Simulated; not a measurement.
Consider CsSnI3 in the cubic perovskite structure (space group Pm-3m, No. 221; a = 6.271 Å).

(Cell as relaxed with PBE.)

Levels (PAW): PBE (420 eV, no spin-orbit coupling); r2SCAN (500 eV, spin-orbit coupling left out).

Each level relaxes its own structure.

```tsv
base	PBE	r2SCAN
volume per atom	49.33 Å³	48.23 Å³
lattice parameter a	6.271 Å	6.224 Å
band gap	0.45 eV	0.46 eV
```

Perturbation: a hydrostatic pressure of 10 GPa.

```csv
quantity,PBE,r2SCAN
volume per atom,36.26 Å³,?
band gap,zero,?
```

**Question.** Predict the r2SCAN column.

**Answer.** 
- volume per atom, r2SCAN: 36.05 Å³
- band gap, r2SCAN: zero

PBE's volume per atom lies 0.216 Å³ above r2SCAN's (0.6 %); the two agree on the band gap. Neither level is exact; r2SCAN is the comparison here, not a measurement.

A case with no gap was solved on a k-mesh chosen for an insulator, which is coarse for it. With I present, leaving out spin-orbit coupling can change the band edges. Load acts through the strain it causes; cell and atoms are relaxed under it. Whether these cells are dynamically stable was not tested. No other phases were tried under pressure. The final runs are not spin-polarised. Many cubic perovskites are stable only at high temperature; tilts and polar distortions were not tested. The zero or small gap of CsSnI3 under pressure 10 GPa can change with the level of theory.
